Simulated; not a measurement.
Reference: LiF (Fm-3m), PBE, rigid bands (plane waves, PAW, scalar-relativistic); axes and stresses refer to this cell.

```
CELL_PARAMETERS angstrom
      0.00000     2.00394     2.00394
      2.00394     0.00000     2.00394
      2.00394     2.00394     0.00000
ATOMIC_POSITIONS crystal
  Li 0.00000 0.00000 0.00000
  F  0.50000 0.50000 0.50000
```

- Seebeck coefficient, p-type 1e19 cm⁻³ = 654 μV/K
- electron conductivity mass = 0.91 mₑ
- hole conductivity mass = 3.6 mₑ

| Change | Seebeck coefficient, p-type 1e19 cm⁻³ | electron conductivity mass | hole conductivity mass |
|---|---|---|---|
| biaxial stress in (111) of -2.4 GPa (compression positive) | 609 μV/K | 0.89 mₑ | 3.3 mₑ |
| biaxial stress in (111) of 1.2 GPa (compression positive) | 645 μV/K | 0.92 mₑ | 3.5 mₑ |
| hydrostatic pressure of -1.2 GPa (compression positive) | 655 μV/K | 0.90 mₑ | 3.6 mₑ |
| uniaxial stress along [001] of -3.6 GPa (compression positive) | 598 μV/K | 0.89 mₑ | 3.9 mₑ |
| uniaxial stress along [001] of -6 GPa (compression positive) | 581 μV/K | ___ | ___ |
| uniaxial stress along [001] of 1.2 GPa (compression positive) | 650 μV/K | ___ | 3.5 mₑ |

Complete the blanks.


- uniaxial stress along [001] of -6 GPa (compression positive), electron conductivity mass: 0.86 mₑ
- uniaxial stress along [001] of -6 GPa (compression positive), hole conductivity mass: 3.4 mₑ
- uniaxial stress along [001] of 1.2 GPa (compression positive), electron conductivity mass: 0.91 mₑ

Masses are for dilute carriers at 300 K, harmonic means over directions unless an axis is named. Seebeck coefficients are for the stated density at 300 K, with one relaxation time for all states and whether or not that doping can be reached. Spin-orbit coupling is left out unless a row names it. Stresses and pressures are the targets of the relaxation, which was done with PBEsol; PBE gives the bands on those cells, and by its own stress the reference cell is under 3.3 GPa of compression.  The structure type is held under load, also where the real crystal would transform.
